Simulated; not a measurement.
Antifluorite Na2Te, treated with r²SCANh (plane waves, PAW).

Numerical settings: plane-wave cutoff 520 eV, 6×6×6 k mesh, Fermi–Dirac smearing 0.01 eV, scalar-relativistic PAW data made under PBE.

Cell (relaxed at this level):

```
CELL_PARAMETERS angstrom
      0.00000     3.63511     3.63511
      3.63511     0.00000     3.63511
      3.63511     3.63511     0.00000
ATOMIC_POSITIONS crystal
  Na 0.25000 0.25000 0.25000
  Na 0.75000 0.75000 0.75000
  Te 0.00000 0.00000 0.00000
```

**Question.** What does this level give for the bulk modulus, band gap and pressure derivative B′ of the bulk modulus?

**Answer.** 
- bulk modulus: 20.9 GPa
- band gap: 3.14 eV (on the SCF k mesh)
- pressure derivative B′ of the bulk modulus: 4.3

Spin–orbit coupling is not included; with these elements it can move the gap by several tenths of an eV or more.

The computed numbers hold no vibrational or temperature effects.

Computing time: about 8 core-minutes (a rough figure).
